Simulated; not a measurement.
Reference: BP (F-43m), PBE with spin-orbit coupling, rigid bands (plane waves, PAW); axes and stresses refer to this cell.

```yaml
crystal:
  lattice:
    - [0.00000, 2.26008, 2.26008]
    - [2.26008, 0.00000, 2.26008]
    - [2.26008, 2.26008, 0.00000]
  atoms:
    - { symbol: B, position: [0.00000, 0.00000, 0.00000] }
    - { symbol: P, position: [0.25000, 0.25000, 0.25000] }
```

* **Seebeck coefficient, n-type 1e19 cm⁻³**: -338 μV/K
* **band gap**: 1.21 eV
* **electron conductivity mass**: 0.33 mₑ

Problem. After one change the values are Seebeck coefficient, n-type 1e19 cm⁻³ -239 μV/K; band gap 0.32 eV; electron conductivity mass 0.33 mₑ. Which change was made?
A) biaxial stress in (001) of -16 GPa (compression positive)
B) hydrostatic pressure of 24 GPa (compression positive)
C) uniaxial stress along [001] of -28 GPa (compression positive)
D) uniaxial stress along [110] of -20 GPa (compression positive)

Solution. A, biaxial stress in (001) of -16 GPa (compression positive)

Masses are for dilute carriers at 300 K, harmonic means over directions unless an axis is named. Seebeck coefficients are for the stated density at 300 K, with one relaxation time for all states and whether or not that doping can be reached. Stresses and pressures are the targets of the relaxation.  The structure type is held under load, also where the real crystal would transform.
